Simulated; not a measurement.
Surface energy of the (311) surface of bcc Ta in its 1x1 cell, outermost plane spacing 0.50 Å in the ideal cut, worked from total energies, which count from the potentials' own zero.

Level of theory: PBE (plane waves to 420 eV, PAW).

Slab: 21 atoms, 10.0 Å thick at the start (thin: gaps and levels are the slab's own); k 9x5x1, smearing 0.1 eV, dipole-corrected; all atoms relaxed; held to the part of the start's symmetry that mesh and held atoms allow; no spin, no spin-orbit, no U.

```
quantity                                              value
------------------------------------------  ---------------
slab, Ta21                                  -208564.8805 eV
bulk cell, Ta, on the slab's in-plane mesh    -9932.2505 eV
area of one face                                  36.536 Å²
```

Question: What surface energy follows, as the mean over the slab's two faces?

Answer: the slab holds N = 21 bulk cells, so E(slab) − N·E(bulk) = 12.380 eV. Divided by 2A = 73.07 Å² this is 169.4 meV/Å², and with 1 eV/Å² = 16.02 J/m², γ = 2.71 J/m².
